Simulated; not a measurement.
This concerns the surface energy of the Co(0001) slab, the mean of its two faces. Reaction: 9 Co (hcp) → cell A.

Cell A: a slab of Co (hcp, P6₃/mmc) cut along (0001), 9 atoms, hexagonal cell of 2.49 Å (5.4 Å²), symmetry P-6m2 within 0.02 Å, 16.1 Å thick under 16 Å of vacuum, in-plane vectors held at the crystal's; planes from bottom to top: Co × 9; all atoms within 0.5 Å of the crystal's sites, in a cell too small to show a reconstruction; spin state with PBE: parallel moments, net moment 14.7 μB a cell, k-point mesh 21×21×1.
```
Co
1.0
    2.49334     0.00000     0.00000
    1.24667     2.15930     0.00000
    0.00000     0.00000    32.10103
Co
9
Direct
  0.00000   0.00000   0.24981
  0.66667   0.66667   0.31085
  0.00000   0.00000   0.37453
  0.66667   0.66667   0.43704
  0.00000   0.00000   0.50000
  0.66667   0.66667   0.56296
  0.00000   0.00000   0.62547
  0.66667   0.66667   0.68915
  0.00000   0.00000   0.75019
```

Reference: Co (hcp, P6₃/mmc), 2 atoms in the cell, the relaxed perfect crystal repeated, atoms not moved again; spin state with PBE: parallel moments, net moment 3.2 μB a cell, k-point mesh 21×21×11 on the run's own vectors.

Plane-wave PAW calculations with the program, its PAW set soft_1, cutoff 420 eV. The structures are at rest with PBE, within the held lattices; other levels are single points on them. Neutral cells; Fermi-Dirac smearing of at most 0.10 eV in the solids, energies taken to zero width. The lattices are those relaxed with PBE, so at other levels the solids can be strained, which adds to the spread. A dispersion term (D3(BJ), or D4 for r2SCAN) was computed beside these levels and is taken off wherever the name lacks it. Space groups of crystals are read within 0.01 Å. Nuclei at rest; no vibrational terms. No structure search was made; lower ones may exist. No search over spin orders was made beyond those shown. Values are for these cell sizes.

What is the computed value (PBE)?

2.14 J/m², for 9 Co (hcp) → cell A.

How does the value move with the functional?


```tsv
Level	value (J/m²)	less PBE
PBE+D3(BJ)	2.83	0.69
```

The levels shown span 0.69 J/m², from PBE (2.14) to PBE+D3(BJ) (2.83).
